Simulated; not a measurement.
Abridged output:

```
Relaxation: its limit of steps is 50 (relax.max_steps)
Pseudopotential: V, paw, valence charge 13
Crystal: 1 atoms, lattice volume = 13.709 Å³
Basis set: ecut = 420 eV, 249 PW (Γ), exchange–correlation on 48×48×36 points (8 copies of the dense FFT grid, shifted against one another)
Bands: 11, of which v1, the nominal top of the filled ones, is band 7 counted from 1 (6 counted from 0)
Symmetry: 16 space group operations
k-points: 2176 of 29791
Functional: x = pbe(κ = 0.804, μ = 0.2195149727645171), c = pbe(β = 0.06672455060314922)
SCF iter   1: F=—  HF=-2912.688331 eV  |F-HF|=—  |Δ(HF+E_count)|=         —  Δρ=8.13e-2  dr2=8.58e-1  ethr=3.10e-3  ⟨swp⟩=4.0  Hψ=119332  notcnv=0
SCF iter   2: F=—  HF=-2912.487903 eV  |F-HF|=—  |Δ(HF+E_count)|=   2.00e-1  Δρ=4.86e-2  dr2=2.04e-1  ethr=3.10e-3  ⟨swp⟩=2.2  Hψ=64044  notcnv=0  defer=38
SCF 1 converged in 7 iterations: F = -2912.438965 eV  dr2 = 1.29e-10
relax step   1: F+E_penalty+E_count = -2912.43896536 eV  Δ(F+E_penalty+E_count) = +0.000e0 eV  max|allowed force component| = 0.000e0 eV/Å  Δτ_max = 0.0000 Å  P = -2.873 GPa  Ω = 13.709 Å³  fix = [a, b, gamma]  reactions: a -3.525, b -3.525 GPa  (7 SCF iters, dr2 threshold 1.00e-7 eV, accepted)
[... steps on the carried basis left out ...]
relax step   3: F+E_penalty+E_count = -2912.43947668 eV  Δ(F+E_penalty+E_count) = +1.686e-6 eV  max|allowed force component| = 0.000e0 eV/Å  Δτ_max = 0.0000 Å  P = -1.802 GPa  Ω = 13.625 Å³  energy of the carried Pulay correction = +9.872e-5 eV  fix = [a, b, gamma]  reactions: a -2.702, b -2.702 GPa  (3 SCF iters, dr2 threshold 2.09e-9 eV, accepted)
Crystal: 1 atoms, lattice volume = 13.625 Å³
SCF iter   1: F=—  HF=-2912.439380 eV  |F-HF|=—  |Δ(HF+E_count)|=         —  Δρ=1.82e-5  dr2=7.49e-9  ethr=9.99e-11  ⟨swp⟩=3.0  Hψ=193939  notcnv=0
SCF iter   2: F=—  HF=-2912.439381 eV  |F-HF|=—  |Δ(HF+E_count)|=   3.26e-7  Δρ=1.10e-5  dr2=5.28e-9  ethr=5.76e-11  ⟨swp⟩=2.0  Hψ=38506  notcnv=0
SCF 4 converged in 5 iterations: F = -2912.439381 eV  dr2 = 2.32e-13
SCF converged after 5 iterations
Free energy (F): -2912.439381 eV
Internal energy: -2912.381791 eV  (E = F + TS)
E sigma→0 (E₀):  -2912.410586 eV
Entropy (-TS):   -0.057590 eV (-57.590 meV/atom)
Fermi energy:    16.363480 eV
--- Forces (eV/Å), atoms counted from 1 ---
  atom   1  V     -0.00000000    -0.00000000     0.00000000
--- Stress (GPa, compression-positive) ---
       -2.700582      -0.000000       0.000000
       -0.000000      -2.700582      -0.000000
        0.000000      -0.000000      -0.005227
  P = ⅓ Tr σ = -1.8021 GPa (-18.021 kbar)
--- Relaxed structure (3 steps of the walk, 3 accepted, 1 SCFs on fresh bases) ---
  cell:  # Å, volume = 13.6251 Å³
    - [3.0321281649, 4.262060896945027e-22, -5.08372527946172e-11]
    - [4.262060692640375e-22, 3.0321281649, 5.0837251576066155e-11]
    - [1.5160640824748473, -1.5160640824748473, 1.4819890969994778]
  atoms:
    - { symbol: V, position: [0.0, 0.0, 0.0] }
```

### Question
What was computed, and what are the main results?

### Answer
V, 1 atom in the cell, with PBE (plane waves to 420 eV, PAW, spin-orbit coupling left out), earlier PAW set. The last SCF converged to F = -2912.439381 eV, or -2912.4394 eV per atom, at a pressure of -1.80 GPa. The total energy compares only with runs of the same code, potentials and settings.

The cells carry an imposed strain or load. No phonon test of stability was made. The final runs are not spin-polarised. The cell was made from V in the bcc (W type) structure (space group Im-3m, No. 229) by this change: biaxial strain +1.11 %, plane normal [001], relaxed out of plane.

Keys are those of the program.
